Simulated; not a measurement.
The reference is BP in the zinc blende structure (space group F-43m, No. 216; a = 4.5366 Å).

The other end (x = 1) is AlP in the zinc blende structure (space group F-43m, No. 216): 20.56 Å³/atom, gap 1.93 eV.

Level of theory: r2SCAN, PAW, 500 eV (spin-orbit coupling left out).

For the base:

Volume per atom: 11.67 Å³
Band gap: 1.41 eV

One thing is altered: Al replaces 75.0 % of the B, ordered in a cell of 8 atoms (starting symmetry Pmm2) and fully relaxed.

Tabulated Pauling electronegativity and covalent radius: B 2.04, 0.84 Å; Al 1.61, 1.21 Å.

Starting cell:

```xyz
8
Lattice="0.0000 -2.6369 -2.6369 -5.2737 0.0000 0.0000 0.0000 5.2737 -5.2737" Properties=species:S:1:pos:R:3 pbc="T T T"
P     -1.3184    -1.3184    -1.3184
P     -3.9553     3.9553    -3.9553
P     -1.3184     1.3184    -3.9553
P     -3.9553     1.3184    -1.3184
B      0.0000     0.0000     0.0000
Al    -2.6369     2.6369    -5.2737
Al     0.0000     2.6369    -2.6369
Al    -2.6369     0.0000    -2.6369
```

Question: What does the calculation give for the volume per atom after the change?

Answer: The volume per atom rises by 6.48 Å³ (11.67 Å³ → 18.15 Å³).

Question: Estimate the effect on the mixing energy.

Answer: The mixing energy is +157 meV/atom.

Question: What does the calculation give for the band gap after the change?

Answer: The band gap falls by 0.12 eV to 1.29 eV.

These are small ordered cells, not random alloys; other orderings at the same x differ. Stability against distortions was not tested.
